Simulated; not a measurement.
Step 2 of the relaxation of B on the Ta site in epsilon TaN, charge 0: positions (Å) and forces (eV/Å). Level of theory: PBE, PAW (plane waves to 420 eV). 4×4×4 Γ-centred k-points, no spin polarisation. The relaxation began from host sites. No random moves were made, so the site's symmetry is held.

```
72
Lattice="10.4545 0.0000 0.0000 -5.2273 9.0539 0.0000 0.0000 0.0000 8.7642" Properties=species:S:1:pos:R:3:forces:R:3 pbc="T T T"
B      0.0000     0.0000     0.0000    0.0000    0.0000    0.0000
Ta    -0.0073     3.0118     1.4438    0.2673    0.0916    0.3870
Ta     2.6120     1.4996     1.4438   -0.0543    0.2773    0.3870
N     -0.9755     1.6895     0.0000    0.7563   -1.3100    0.0000
N      1.9509     0.0000     0.0000   -1.5126    0.0000    0.0000
N      1.5895     2.7532     0.0000   -0.0581   -0.1007    0.0000
Ta     0.0000     0.0000     2.8842    0.0000    0.0000    0.5694
Ta    -0.0025     3.0126     4.3821    0.0912    0.1005    0.0000
Ta     2.6103     1.5042     4.3821    0.0415    0.1292    0.0000
N     -1.0215     1.7693     2.8983    0.0485   -0.0839   -0.0485
N      2.0430     0.0000     2.8983   -0.0969    0.0000   -0.0485
N      1.5874     2.7495     2.9176    0.0322    0.0558    0.0423
Ta     0.0000     0.0000     5.8800    0.0000    0.0000   -0.5694
Ta    -0.0073     3.0118     7.3204    0.2673    0.0916   -0.3870
Ta     2.6120     1.4996     7.3204   -0.0543    0.2773   -0.3870
N     -1.0215     1.7693     5.8660    0.0485   -0.0839    0.0485
N      2.0430     0.0000     5.8660   -0.0969    0.0000    0.0485
N      1.5874     2.7495     5.8466    0.0322    0.0558   -0.0423
Ta    -2.6080     4.5173     0.0000   -0.0656    0.1136    0.0000
Ta    -2.6153     7.5543     1.4438   -0.0543   -0.2773    0.3870
Ta     0.0000     6.0359     1.4620    0.0000    0.0000   -0.0328
N     -3.6377     6.3007     0.0000   -0.0581    0.1007    0.0000
N     -0.5579     4.5393     0.0000   -0.0296   -0.1764    0.0000
N     -1.0172     7.2674     0.0000   -0.1380    0.1138    0.0000
Ta    -2.6141     4.5278     2.9197   -0.0097    0.0168   -0.0057
Ta    -2.6170     7.5497     4.3821    0.0415   -0.1292    0.0000
Ta     0.0000     6.0359     4.3821    0.0000    0.0000    0.0000
N     -3.6399     6.3044     2.9176    0.0322   -0.0558    0.0423
N     -0.5633     4.5227     2.9193   -0.0552    0.0491    0.0372
N     -1.0289     7.2804     2.9193    0.0701    0.0233    0.0372
Ta    -2.6141     4.5278     5.8445   -0.0097    0.0168    0.0057
Ta    -2.6153     7.5543     7.3204   -0.0543   -0.2773   -0.3870
Ta     0.0000     6.0359     7.3023    0.0000    0.0000    0.0328
N     -3.6399     6.3044     5.8466    0.0322   -0.0558   -0.0423
N     -0.5633     4.5227     5.8449   -0.0552    0.0491   -0.0372
N     -1.0289     7.2804     5.8449    0.0701    0.0233   -0.0372
Ta     5.2161     0.0000     0.0000    0.1311    0.0000    0.0000
Ta     5.2273     3.0180     1.4620    0.0000    0.0000   -0.0328
Ta     7.8499     1.5123     1.4438   -0.2130   -0.1857    0.3870
N      4.2100     1.7865     0.0000   -0.1380   -0.1138    0.0000
N      7.2755     0.0000     0.0000    0.1163    0.0000    0.0000
N      6.8024     2.7528     0.0000    0.1676   -0.0626    0.0000
Ta     5.2283     0.0000     2.9197    0.0194    0.0000   -0.0057
Ta     5.2273     3.0180     4.3821    0.0000    0.0000    0.0000
Ta     7.8467     1.5084     4.3821   -0.1326   -0.0287    0.0000
N      4.1984     1.7735     2.9193    0.0701   -0.0233    0.0372
N      7.2797     0.0000     2.9176   -0.0644    0.0000    0.0423
N      6.8194     2.7491     2.9193   -0.0149    0.0723    0.0372
Ta     5.2283     0.0000     5.8445    0.0194    0.0000    0.0057
Ta     5.2273     3.0180     7.3023    0.0000    0.0000    0.0328
Ta     7.8499     1.5123     7.3204   -0.2130   -0.1857   -0.3870
N      4.1984     1.7735     5.8449    0.0701   -0.0233   -0.0372
N      7.2797     0.0000     5.8466   -0.0644    0.0000   -0.0423
N      6.8194     2.7491     5.8449   -0.0149    0.0723   -0.0372
Ta     2.6192     4.5366     0.0000   -0.0656   -0.1136    0.0000
Ta     2.6226     7.5416     1.4438   -0.2130    0.1857    0.3870
Ta     5.2199     6.0421     1.4438    0.2673   -0.0916    0.3870
N      1.5751     6.3011     0.0000    0.1676    0.0626    0.0000
N      4.6694     4.5146     0.0000   -0.0296    0.1764    0.0000
N      4.2518     7.3644     0.0000    0.7563    1.3100    0.0000
Ta     2.6131     4.5261     2.9197   -0.0097   -0.0168   -0.0057
Ta     2.6195     7.5455     4.3821   -0.1326    0.0287    0.0000
Ta     5.2248     6.0413     4.3821    0.0912   -0.1005    0.0000
N      1.5922     6.3048     2.9193   -0.0149   -0.0723    0.0372
N      4.6640     4.5312     2.9193   -0.0552   -0.0491    0.0372
N      4.2058     7.2846     2.8983    0.0485    0.0839   -0.0485
Ta     2.6131     4.5261     5.8445   -0.0097   -0.0168    0.0057
Ta     2.6226     7.5416     7.3204   -0.2130    0.1857   -0.3870
Ta     5.2199     6.0421     7.3204    0.2673   -0.0916   -0.3870
N      1.5922     6.3048     5.8449   -0.0149   -0.0723   -0.0372
N      4.6640     4.5312     5.8449   -0.0552   -0.0491   -0.0372
N      4.2058     7.2846     5.8660    0.0485    0.0839    0.0485
```

The cell's energy here lies 1.89 eV above the relaxed end, reached after 8 steps.
